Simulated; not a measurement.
**What x(Te) = 0.5, 8 atoms, P-4m2 does to BeSe**

The reference is BeSe in the zinc blende structure (space group F-43m, No. 216; a = 5.162 Å).

The other end (x = 1) is BeTe in the zinc blende structure (space group F-43m, No. 216): 22.63 Å³/atom, gap 2.37 eV.

One thing is altered: a fraction x = 0.5 of the Se sites is given to Te, ordered in a cell of 8 atoms (starting symmetry P-4m2) and fully relaxed.

Calculations: r2SCAN (plane waves to 500 eV, PAW, no spin-orbit coupling). Γ-centred 9×9×3 mesh, Fermi–Dirac width 0.05 eV, for the changed cell.

| quantity | base | changed | shift |
|---|---|---|---|
| density | 4.25 g/cm³ | 4.70 g/cm³ | +0.45 g/cm³ |
| shortest interatomic distance | 2.235 Å | 2.282 Å | +0.047 Å |
| band gap | 3.12 eV | 2.43 eV | -0.697 eV |
| gap character (in this cell's own zone, which can be folded) | – | direct at Γ | – |
| electron mass | 0.84 mₑ along k, 0.27 mₑ across (at X) | 1.8 mₑ along c, 0.27 mₑ across (at Γ) | – |
| valence-band top at Γ (three highest levels, from the VBM) | 0.00, 0.00, 0.00 eV | 0.00, 0.00, -0.27 eV | – |
| mixing energy | – | +37 meV/atom | – |
| bowing parameter b of this ordering, from Eg = [1−x] Eg[0] + x Eg[1] − b x [1−x] | – | 1.3 eV | – |
| mean first-shell distances | – | Se–Be 2.283 Å (end compound 2.235 Å), Te–Be 2.410 Å (end compound 2.449 Å) | – |

Final structure:

```
CELL_PARAMETERS angstrom
      3.83602     0.00000     0.00000
      0.00000     3.83602     0.00000
      0.00000     0.00000    10.78660
ATOMIC_POSITIONS crystal
  Te 0.50000 0.00000 0.36523
  Se 0.00000 0.50000 0.11477
  Se 0.50000 0.00000 0.88523
  Te 0.00000 0.50000 0.63477
  Be 0.00000 0.00000 0.77054
  Be 0.50000 0.50000 0.50000
  Be 0.00000 0.00000 0.22946
  Be 0.50000 0.50000 0.00000
```

These are small ordered cells, not random alloys; other orderings at the same x differ. With Te present, leaving out spin-orbit coupling can change the band edges. Effective masses come from finite differences of ±0.01 Å⁻¹. Along k means along the line from Γ to the band edge. No phonon test of stability was made. k-point labels follow each cell's own Brillouin zone.

The program is a first-principles code.
